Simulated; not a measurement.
## What strain tensor (xx, yy, zz, yz, xz, xy) = (−0.99, +0.87, −0.57, −0.22, +0.04, +0.37) % does to BaF2

The reference is BaF2 in the fluorite structure (space group Fm-3m, No. 225; a = 6.1374 Å). Axes: x, y, z lie along the cube axes.

Now apply this change: the symmetric strain tensor [-0.0099 0.0037 0.0004; 0.0037 0.0087 -0.0022; 0.0004 -0.0022 -0.0057], atoms relaxed at fixed cell.

Calculations: PBEsol (PAW, no spin-orbit coupling). Γ-centred 9×9×9 mesh, Fermi–Dirac width 0.05 eV.

| quantity | base | changed | shift |
|---|---|---|---|
| volume per atom | 19.27 Å³ | 19.13 Å³ | -0.135 Å³ |
| space group | Fm-3m (No. 225) | P-1 (No. 2) | – |
| energy relative to the base (free energy F) | 0 meV/atom | +0.9 meV/atom | +0.9 meV/atom |
| pressure (mean of the normal stresses, compression positive) | 0.00 GPa | 0.43 GPa | +0.43 GPa |
| band gap | 6.83 eV | 6.84 eV | +0.016 eV |
| gap character | – | indirect, k = (0.444, 0.222, 0.222) in the run's primitive reciprocal basis → Γ | – |
| electron mass | 0.48 mₑ (at Γ) | 0.48 mₑ (at Γ) | – |
| valley order (the lowest conduction-band minima on the path, energy above the VBM, named in the base's zone) | Γ 6.83 eV; X along ⟨100⟩ 7.29 eV | Γ 6.84 eV; X along [010] 7.28 eV; X along [001] 7.29 eV; X along [100] 7.30 eV | – |
| stress (xx, yy, zz, yz, xz, xy; compression positive) | – | (0.82, -0.13, 0.61, 0.12, -0.02, -0.20) GPa | – |

Final structure:

```
CELL_PARAMETERS angstrom
      0.01243     3.08881     3.04462
      3.03940     0.00476     3.05229
      3.04968     3.10676    -0.00552
ATOMIC_POSITIONS crystal
  Ba 0.00000 0.00000 0.00000
  F  0.24868 0.24976 0.25112
  F  0.75132 0.75024 0.74888
```

Effective masses come from finite differences of ±0.01 Å⁻¹. No phonon test of stability was made. k-point labels follow each cell's own Brillouin zone.
